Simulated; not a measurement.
zinc blende GaN, (110) cell, strained to GaN -1.0% (GaN held in this type, which need not be the stable form; held in plane at the lattice of GaN strained by -1 %): strain -1.00 and -1.00 % in plane, +0.56 % along the normal after relaxing.

```yaml
crystal:
  lattice:
    - [3.18417, 0.00000, 0.00000]
    - [0.00000, 4.50304, 0.00000]
    - [0.00000, 0.00000, 3.23427]
  atoms:
    - { symbol: Ga, position: [0.00000, 0.99885, 0.00000] }
    - { symbol: N, position: [0.50000, 0.25115, 0.00000] }
    - { symbol: Ga, position: [0.50000, 0.49885, 0.50000] }
    - { symbol: N, position: [0.00000, 0.75115, 0.50000] }
```

Values marked by level come from PBE (plane waves to 420 eV, PAW); r2SCAN (plane waves to 500 eV, PAW); PBE with spin-orbit coupling (plane waves to 420 eV, PAW); HSE06 (plane waves to 420 eV, PAW); HSE06 with spin-orbit coupling (plane waves to 420 eV, PAW). Geometries and values that name no level are of the first. Values not marked SOC have no spin–orbit coupling; PBE gaps are too small against experiment. Its k-point mesh 10×7×10, Fermi–Dirac width 0.01 eV. HSE06 ran on meshes of its own (6×5×6, 5×4×5); its edges and gaps are taken over the mesh and over extra points off it, mostly where PBE has its edges.

All levels ran on one geometry.

```csv
level,mesh,gap (eV),valence edge over the mean potential (eV),conduction edge (eV)
PBE,10×7×10,1.59,4.28,5.87
r2SCAN,10×7×10,2.00,4.01,6.00
HSE06,6×5×6,2.82,3.46,6.28
PBE+SOC,10×7×10,1.59,4.28,5.87
HSE06+SOC,5×4×5,2.82,3.46,6.28
```
